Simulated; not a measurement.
Input:

End structure of Ru on a Pt site (middle of the slab) in a 3x3 cell of the 1x1 (111) surface of fcc Pt:

```yaml
crystal:
  lattice:
    - [8.42164, 0.00000, 0.00000]
    - [-4.21082, 7.29336, 0.00000]
    - [0.00000, 0.00000, 26.00000]
  atoms:
    - { symbol: Pt, position: [0.11111, 0.22222, 0.36788] }
    - { symbol: Pt, position: [0.11111, 0.55556, 0.36788] }
    - { symbol: Pt, position: [0.11111, 0.88889, 0.36788] }
    - { symbol: Pt, position: [0.44444, 0.22222, 0.36788] }
    - { symbol: Pt, position: [0.44444, 0.55556, 0.36788] }
    - { symbol: Pt, position: [0.44444, 0.88889, 0.36788] }
    - { symbol: Pt, position: [0.77778, 0.22222, 0.36788] }
    - { symbol: Pt, position: [0.77778, 0.55556, 0.36788] }
    - { symbol: Pt, position: [0.77778, 0.88889, 0.36788] }
    - { symbol: Ru, position: [0.22222, 0.11111, 0.45557] }
    - { symbol: Pt, position: [0.22213, 0.44187, 0.45604] }
    - { symbol: Pt, position: [0.22213, 0.78027, 0.45604] }
    - { symbol: Pt, position: [0.55307, 0.11120, 0.45604] }
    - { symbol: Pt, position: [0.55307, 0.44187, 0.45604] }
    - { symbol: Pt, position: [0.55556, 0.77778, 0.45613] }
    - { symbol: Pt, position: [0.89147, 0.11120, 0.45604] }
    - { symbol: Pt, position: [0.88889, 0.44444, 0.45638] }
    - { symbol: Pt, position: [0.89147, 0.78027, 0.45604] }
    - { symbol: Pt, position: [0.00251, 0.00125, 0.54163] }
    - { symbol: Pt, position: [0.99985, 0.33349, 0.54335] }
    - { symbol: Pt, position: [0.99985, 0.66636, 0.54335] }
    - { symbol: Pt, position: [0.33208, 0.00125, 0.54163] }
    - { symbol: Pt, position: [0.33208, 0.33083, 0.54163] }
    - { symbol: Pt, position: [0.33280, 0.66640, 0.54297] }
    - { symbol: Pt, position: [0.66693, 0.00054, 0.54297] }
    - { symbol: Pt, position: [0.66698, 0.33349, 0.54335] }
    - { symbol: Pt, position: [0.66693, 0.66640, 0.54297] }
    - { symbol: Pt, position: [0.11125, 0.22208, 0.63116] }
    - { symbol: Pt, position: [0.11137, 0.55568, 0.63181] }
    - { symbol: Pt, position: [0.11125, 0.88917, 0.63116] }
    - { symbol: Pt, position: [0.44416, 0.22208, 0.63116] }
    - { symbol: Pt, position: [0.44371, 0.55409, 0.63096] }
    - { symbol: Pt, position: [0.44371, 0.88962, 0.63096] }
    - { symbol: Pt, position: [0.77765, 0.22196, 0.63181] }
    - { symbol: Pt, position: [0.77765, 0.55568, 0.63181] }
    - { symbol: Pt, position: [0.77924, 0.88962, 0.63096] }
```

Set-up: 36 atoms, 6.9 Å thick at the start (thin: gaps and levels are the slab's own); mesh 4x4x1; 0.1 eV smearing; dipole correction on; 9 atoms held, the rest relaxed; symmetry of the start imposed; no spin, no spin-orbit, no U.

**Question.** Estimate the change of the top face's work function against the clean slab that PBE returns for this input.

**Answer.** -0.005 eV

**Question.** Give the work function of the top face at the level PBE.

**Answer.** 5.67 eV

**Question.** What change of the step from the bottom to the top vacuum level, against the clean slab does PBE give?

**Answer.** 0.036 eV

**Question.** What formation energy per cell does PBE give for putting Ru on the Pt site, against the clean slab, fcc Pt and hcp Ru?

**Answer.** 0.50 kcal/mol
